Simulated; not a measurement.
**Ag, response to strain**

Take Ag in the fcc (Cu type) structure (space group Fm-3m, No. 225; a = 4.001 Å; relaxed with 0.1 eV smearing) as the base.

Strains are applied to the cell and any free atomic positions relax.

All numbers come from LDA (plane waves to 420 eV, PAW, scalar-relativistic without spin-orbit coupling).

Candidates:
(a) isotropic strain +1.00 %
(b) isotropic strain −2.50 %
(c) isotropic strain +2.00 %
(d) isotropic strain −0.50 %

Notes on the quantities. energy relative to the base: free energy F.

### Question
Order them by energy relative to the base, lowest first.

### Answer
(d) isotropic strain −0.50 % (+1.6 meV/atom), (a) isotropic strain +1.00 % (+6.0 meV/atom), (c) isotropic strain +2.00 % (+23 meV/atom), (b) isotropic strain −2.50 % (+44 meV/atom)

No phonon test of stability was made.

The program is a code for electronic structure.
